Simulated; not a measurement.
# Defect calculation: F on the Te site (F_Te) in zinc-blende CdTe

Computed with PBE, PAW (plane waves to 420 eV). Cell: 64 sites, 2×2×2 repeats of a cell of 8 atoms; final energies on a 2×2×2 shifted mesh. Site at the start: the Te site. Finite-size correction: monopole term and site-potential alignment. Dielectric constants: PBE linear response of the host. Host gap at this level: 0.58 eV. Finite-size and sampling errors can reach tenths of an eV here. PBE underestimates the host's gap, which shifts levels and can delocalise carriers. Spin–orbit coupling is left out, which matters for these heavy elements. Each state is the lowest found from its start.

Formation energies E_f are given with the Fermi level at the valence-band maximum. Chemical conditions: Cd-rich (Δμ(Te) = -0.93 eV, Δμ(F) = -3.27 eV, bounded by CdF2 (Fm-3m); only phases computed here count, gases as isolated molecules at 0 K); Te-rich (Δμ(Te) = 0.00 eV, Δμ(F) = -2.80 eV, bounded by CdF2 (Fm-3m); only phases computed here count, gases as isolated molecules at 0 K). Reference phases: F: F2 molecule in a box, Te: trigonal Te.

In at least one state atoms left their starting sites on relaxation (a large move, or an atom on the emptied site), so the name describes the start.

Charges with a result: +1, 0, −1. Others weren't obtained, and one of them could lie lower, also by skipping a charge.

```json
[
 {"charge": "+1", "moment (μB)": "not spin-polarised", "largest move off a lattice site (Å)": "0.76", "image correction with alignment (eV)": "-0.05", "E_f, Cd-rich (eV)": "0.44", "E_f, Te-rich (eV)": "0.90"},
 {"charge": "0†", "moment (μB)": "quenched", "largest move off a lattice site (Å)": "0.65", "image correction with alignment (eV)": "0.00", "E_f, Cd-rich (eV)": "1.58", "E_f, Te-rich (eV)": "2.05"},
 {"charge": "−1†", "moment (μB)": "not spin-polarised", "largest move off a lattice site (Å)": "1.33", "image correction with alignment (eV)": "0.26", "E_f, Cd-rich (eV)": "–", "E_f, Te-rich (eV)": "–"}
]
```

† Not settled in this cell, so no level is given: charge 0: a level filled in part, level within 0.1 eV of a band edge or past it; charge −1: level within 0.1 eV of a band edge or past it.

Starting moments that weren't kept: charge 0 began with 1 μB and ended with 0.0.

Flagged in the runs: a strain field that reaches the edge of the cell.
